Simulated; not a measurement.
The work function (top / bottom face where they differ) in a series of structures.

Cell A: a slab of Al (fcc, Fm-3m) cut along (111), 30 atoms, hexagonal cell of 5.71 Å (28.3 Å²), symmetry P-3m1, 15.6 Å thick under 16 Å of vacuum, in-plane vectors held at the crystal's; planes from bottom to top: O | Al4 × 7 | O; added, foreign or displaced atoms, above the top plane and below the bottom plane: two times O bound to 3 Al at 1.87 Å; spin state with PBE: run without spin, k-point mesh 9×9×1.
```
CELL_PARAMETERS angstrom
      5.71499     0.00000     0.00000
      2.85750     4.94933     0.00000
      0.00000     0.00000    31.48789
ATOMIC_POSITIONS crystal
  Al 0.00492 0.00492 0.27647
  Al 0.16667 0.16667 0.35301
  Al 0.83288 0.33356 0.42567
  Al 0.00000 0.00000 0.50000
  Al 0.16667 0.16667 0.57385
  Al 0.83550 0.33225 0.64743
  Al 0.99508 0.99508 0.72353
  Al 0.00492 0.49017 0.27647
  Al 0.16450 0.66775 0.35257
  Al 0.83333 0.83333 0.42615
  Al 0.00000 0.50000 0.50000
  Al 0.16712 0.66644 0.57433
  Al 0.83333 0.83333 0.64699
  Al 0.99508 0.50983 0.72353
  Al 0.49017 0.00492 0.27647
  Al 0.66775 0.16450 0.35257
  Al 0.33356 0.33356 0.42567
  Al 0.50000 0.00000 0.50000
  Al 0.66644 0.16712 0.57433
  Al 0.33225 0.33225 0.64743
  Al 0.50983 0.99508 0.72353
  Al 0.50000 0.50000 0.28205
  Al 0.66775 0.66775 0.35257
  Al 0.33356 0.83288 0.42567
  Al 0.50000 0.50000 0.50000
  Al 0.66644 0.66644 0.57433
  Al 0.33225 0.83550 0.64743
  Al 0.50000 0.50000 0.71795
  O  0.16667 0.16667 0.74801
  O  0.83333 0.83333 0.25199
```

Cell B: a slab of Al (fcc, Fm-3m) cut along (111), 16 atoms, oblique cell of 5.71 × 2.86 Å (14.1 Å²), symmetry P2/m, 15.5 Å thick under 16 Å of vacuum, in-plane vectors held at the crystal's; planes from bottom to top: O | Al2 × 7 | O; added, foreign or displaced atoms, above the top plane and below the bottom plane: two times O bound to 3 Al at 1.84–1.85 Å; spin state with PBE: run without spin, k-point mesh 9×18×1.
```
Al7O
1.0
    5.71499     0.00000     0.00000
    1.42875     2.47466     0.00000
    0.00000     0.00000    31.48789
Al O
14 2
Cartesian
  0.14274  -0.08241   8.61985
  1.40077   0.84104  11.09893
  5.72148   1.64603  13.41445
  0.00000   0.00000  15.74394
  1.42226   0.82863  18.07343
  5.74297   1.63362  20.38896
 -0.14274   0.08241  22.86804
  2.88166  -0.01395   8.83888
  4.27637   0.83059  11.10847
  2.86427   1.64587  13.40165
  2.85750   0.00000  15.74394
  4.27947   0.82880  18.08624
  2.86737   1.64407  20.37941
  2.83334   0.01395  22.64901
  1.41221   0.83444  23.51171
  5.73153   1.64023   7.97618
```

Cell C: a slab of Al (fcc, Fm-3m) cut along (111), 9 atoms, hexagonal cell of 2.86 Å (7.1 Å²), symmetry P-3m1, 15.4 Å thick under 16 Å of vacuum, in-plane vectors held at the crystal's; planes from bottom to top: O | Al × 7 | O; added, foreign or displaced atoms, above the top plane and below the bottom plane: two times O bound to 3 Al at 1.80 Å; spin state with PBE: run without spin, k-point mesh 18×18×1.
```xyz
9
Lattice="2.8575 0.0000 0.0000 1.4287 2.4747 0.0000 0.0000 0.0000 31.4879" Properties=species:S:1:pos:R:3 pbc="T T T"
Al     0.0000     0.0000     8.7458
Al     1.4287     0.8249    11.1202
Al     2.8575     1.6498    13.4099
Al     0.0000     0.0000    15.7439
Al     1.4287     0.8249    18.0780
Al     2.8575     1.6498    20.3677
Al     0.0000     0.0000    22.7421
O      1.4287     0.8249    23.4679
O      2.8575     1.6498     8.0200
```

Plane-wave PAW calculations with the program, its default PAW set, cutoff 420 eV, 500 eV for r2SCAN. The structures are at rest with PBE, within the held lattices; other levels are single points on them. Neutral cells; Fermi-Dirac smearing of at most 0.10 eV in the solids, energies taken to zero width. The lattices are those relaxed with PBE, so at other levels the solids can be strained, which adds to the spread. Larger cells are relaxed from a start prepared with the learned potential CHGNet till forces fall under 0.03 eV/Å, which some starts already meet. Cells are local rest points, mostly with their start's symmetry. No correction for cell size. A dispersion term ran beside these levels; it doesn't touch the electrons. Vacuum level less Fermi level; the slabs are metallic.

Q: What does r2SCAN give for the work function (top / bottom face where they differ) of each cell (eV)?

A: 
```tsv
system	r2SCAN
A	4.05
B	4.19
C	5.03
```

With r2SCAN the top face's value is lowest for A and highest for C.

Q: How do the other levels compare?

A: 
```
system   PBE
------  ----
A       4.02
B       4.15
C       4.92
```

With PBE the top face's value is lowest for A and highest for C.
